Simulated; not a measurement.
Structure of amorphous Al$_{28}$O$_{42}$Cu$_{2}$ (periodic cell):

```
Al14CuO21
1.0
    9.23152     0.00000     0.00000
    0.00000     9.23152     0.00000
    0.00000     0.00000     9.23152
Al O Cu
28 42 2
Direct
  0.82760   0.69625   0.95946
  0.32311   0.11794   0.70063
  0.88880   0.65496   0.22942
  0.92088   0.61186   0.62414
  0.16397   0.57327   0.35170
  0.03694   0.33406   0.08537
  0.96171   0.05921   0.71396
  0.58974   0.54622   0.67157
  0.33362   0.34525   0.91152
  0.13744   0.60426   0.04650
  0.64086   0.90008   0.12683
  0.05407   0.29566   0.52649
  0.74504   0.18613   0.07950
  0.58977   0.48897   0.15106
  0.43036   0.67007   0.93866
  0.38923   0.36390   0.52214
  0.85573   0.38189   0.80262
  0.06880   0.83242   0.47848
  0.15225   0.83404   0.80392
  0.05585   0.99233   0.12323
  0.38195   0.75073   0.59796
  0.38347   0.08554   0.09047
  0.87409   0.02730   0.36810
  0.63663   0.70902   0.41209
  0.50680   0.02645   0.45244
  0.34353   0.81208   0.22133
  0.63362   0.23294   0.68932
  0.72129   0.27336   0.38764
  0.96076   0.42284   0.63460
  0.73346   0.62808   0.56334
  0.23937   0.69708   0.90737
  0.02937   0.96507   0.87092
  0.58510   0.08190   0.05074
  0.84861   0.04450   0.15960
  0.92693   0.95570   0.55180
  0.10529   0.17735   0.15227
  0.75516   0.58156   0.09766
  0.98727   0.73615   0.07118
  0.48937   0.77320   0.08584
  0.29078   0.90919   0.69144
  0.87503   0.30105   0.98248
  0.03859   0.93023   0.31224
  0.46419   0.96368   0.26690
  0.36492   0.15918   0.49085
  0.65916   0.40252   0.78437
  0.52617   0.83715   0.50326
  0.06478   0.73724   0.65830
  0.42456   0.55659   0.56485
  0.82019   0.19002   0.72848
  0.25059   0.75445   0.43476
  0.98416   0.65276   0.41113
  0.25529   0.63851   0.19445
  0.60244   0.33890   0.52357
  0.36975   0.32497   0.71714
  0.02447   0.49416   0.19817
  0.11851   0.16370   0.65392
  0.45927   0.48197   0.99677
  0.72918   0.85237   0.95523
  0.32971   0.15010   0.91011
  0.20009   0.40398   0.44413
  0.68642   0.08492   0.40748
  0.53172   0.07283   0.67951
  0.24483   0.93514   0.10340
  0.91345   0.23302   0.40714
  0.50846   0.69701   0.76910
  0.87616   0.58390   0.81911
  0.68233   0.32183   0.20611
  0.75290   0.80206   0.28381
  0.15856   0.42440   0.96116
  0.55158   0.57617   0.31124
  0.63119   0.94671   0.80546
  0.29938   0.26607   0.25562
```

Methods: PBE, scalar-relativistic without spin-orbit coupling; r2SCAN, scalar-relativistic without spin-orbit coupling; HSE06, scalar-relativistic without spin-orbit coupling. Neutral PBE cell, which sets geometry, pressure and energy: sampling: a 2×2×2 Γ-centred mesh; Fermi-Dirac width 0.02 eV; no spin polarisation. Exact exchange is cut at the faces of this 9 Å cell, which leaves hybrid gaps a finite-size error.

It comes from a melt-quench run on a machine-learned potential (CHGNet), relaxed afterwards by DFT. O atoms were pushed apart during the dynamics, to hinder bonds among them. The hot cell started wider than the set density and was brought back towards it in steps. It is the lowest in DFT energy of 2 quenches. It is a model cell: composition and starting density were chosen by hand, and all elements were melted together. No dispersion term was used. The simulated quench is rapid and tends to freeze in more defects than a deposited or slowly cooled glass has. Values belong to this one cell and scatter from quench to quench. The volume was free in the relaxation, at fixed shape.

Task: Give the pressure, the energy against reference phases and the spacing of the highest filled and lowest empty levels.

Result: 
The pressure on a 2×2×2 Γ-centred mesh is -0.14 GPa. The largest force and stress component on that mesh (the relaxation ran on the zone centre alone) is 0.40 eV/Å and 1.7 GPa, the energy relative to corundum + fcc Cu (lowest mix at this level among the phases computed, not always the ambient ones) comes out as 0.236 eV/atom and the gap on a 2×2×2 Γ-centred mesh (PBE) is 1.25 eV. The gap at the zone centre (PBE) is 1.70 eV and the gap at the zone centre (r2SCAN) comes out as 1.90 eV. The gap at the zone centre (HSE06) comes out as 2.35 eV and the distance between the nearest levels spread over more than a fifth of the atoms or a third of the atoms of their main element (six at least) (PBE, zone centre) is 1.70 eV.

Task: At PBE and the zone centre, how localised are the states just below and above the Fermi level (participation number: the atoms over which a state spreads)?

Result: The highest filled state is spread over 7.1 atoms' worth, largest on Cu72, with weights by element (charge in smoothed Voronoi cells) Cu 0.46, O 0.35, Al 0.20. The lowest empty state is spread over 44.0 atoms' worth, largest on Cu72, with weights by element (charge in smoothed Voronoi cells) O 0.51, Al 0.37, Cu 0.12.

Neighbours within Al-Al 2.66 Å, Al-O 2.54 Å, Al-Cu 2.78 Å, O-O 1.58 Å, O-Cu 2.38 Å, Cu-Cu 2.90 Å count as bonded. Two cations that share two anions don't count as bonded, nor two that share one unless they lie closer than Al-Al 2.59 Å, Al-Cu 2.71 Å, Cu-Cu 2.82 Å.

Added carriers, by PBE, scalar-relativistic without spin-orbit coupling on the zone centre alone. Charged cells keep the cell fixed and stand in a uniform background, with no image correction, at a width of 0.01 eV; where the count is odd the moment is locked at 1 μB, unless the neutral cell bore moments. Each starts from the undistorted neutral geometry alone. PBE's self-interaction favours spread-out carriers, so it can miss traps that a hybrid finds.

Task: What happens at PBE when the cell takes an extra electron and the atoms relax?

Result: Relaxation lowers the charged cell by 0.18 eV. The largest moves are O70 0.27 Å, Al3 0.23 Å, Al28 0.21 Å, O61 0.15 Å. The level that holds the added charge spreads over 13.3 atoms' worth, most on Al3 (weight 0.17): a partly localised carrier. No bond crosses its cut-off with a change of over 0.15 Å (metal-metal contacts aside). Made neutral again at that geometry, the cell lies +0.73 eV from the neutral start.

Task: What happens at PBE when the cell takes a hole and the atoms relax?

Result: Relaxation lowers the charged cell by 0.70 eV. The largest moves are Cu72 1.27 Å, O43 0.53 Å, Al22 0.33 Å, Al11 0.28 Å. The level that was emptied spreads over 43.3 atoms' worth, most on Cu72 (weight 0.08). That spread is no sign of a free hole: the highest filled state of the neutral cell centred on Cu72, and the relaxation is largest there. Bonds broken: Al8-O53, Al11-O43, O60-Cu72. Bonds formed: O43-Cu72, O44-Cu72. Made neutral again at that geometry, the cell lies +0.52 eV from the neutral start.
